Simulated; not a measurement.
For WSeS (P-3m1, No. 164, 6 atoms in the cell; start mp-1216174), PBEsol (plane waves, PAW) gives:

* **lattice parameter a**: 3.207 Å
* **c axis length**: 12.970 Å
* **cohesive energy**: 5.93 eV/atom
* **band gap**: 0.91 eV

What does r²SCAN+rVV10 (PAW) give for the same quantities?


- lattice constant a: 3.234 Å (grows by 0.8 %)
- lattice parameter c: 12.831 Å (decreases by 1.1 %)
- cohesive energy: 5.48 eV/atom (falls by 0.45 eV/atom)
- band gap: 0.98 eV (increases by 0.07 eV)

Changes are worked out from the printed values.

Unless a cell is named, each level is at its own relaxed cell (PBEsol 19.26, r²SCAN+rVV10 19.36 Å³/atom).

Levels without +SOC leave out spin–orbit coupling, which shifts energies and cells of such heavy elements.

Levels without +SOC have no spin–orbit coupling; where heavier elements are present it shifts gaps, mostly down, and can invert bands. Density-functional gaps are differences of (generalised) Kohn–Sham levels.

The crystal itself was run without spin with PBEsol, r²SCAN+rVV10; a magnetic state was not tried in these runs.

Caveats: the relaxation could not lower the start's symmetry, so the cell can be a saddle point above a distorted one (PBEsol, r²SCAN+rVV10). The program's density-functional and Hartree–Fock values are scalar-relativistic unless marked +SOC, with PAW data made under PBE.

A start named mp-… is a Materials Project structure, which need not be a measured phase.
